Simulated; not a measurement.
Take AgBr in the rock salt structure (space group Fm-3m, No. 225; a = 5.8409 Å) as the base. Axes: x, y, z lie along the cube axes.

(Cell as relaxed with PBE.)

Levels (PAW): PBE (420 eV, without spin-orbit coupling); r2SCAN (500 eV, without spin-orbit coupling).

Each level relaxes its own structure.

| base | PBE | r2SCAN |
|---|---|---|
| volume per atom | 24.91 Å³ | 24.20 Å³ |
| lattice parameter a | 5.841 Å | 5.785 Å |
| band gap | 0.69 eV | 1.29 eV |

Now apply this change: biaxial strain −3.01 %, plane normal [001], relaxed out of plane (Cartesian); in-plane vectors clamped, the third vector and the atoms free.

```json
[
 {"quantity": "band gap", "PBE": "0.48 eV", "r2SCAN": "___"},
 {"quantity": "energy relative to the base (free energy F)", "PBE": "+8.1 meV/atom", "r2SCAN": "___"},
 {"quantity": "shift of the gap caused by the change", "PBE": "-0.21 eV", "r2SCAN": "___"}
]
```

Problem. What does r2SCAN give?

Solution. 
- band gap, r2SCAN: 1.09 eV
- energy relative to the base (free energy F), r2SCAN: +11 meV/atom
- shift of the gap caused by the change, r2SCAN: -0.20 eV

PBE's band gap lies 0.61 eV below r2SCAN's; PBE's energy relative to the base lies 2.6 meV/atom below r2SCAN's. Neither level is exact; r2SCAN is the comparison here, not a measurement.

Semilocal Kohn–Sham gaps tend to fall short of experiment. Whether these cells are dynamically stable was not tested.
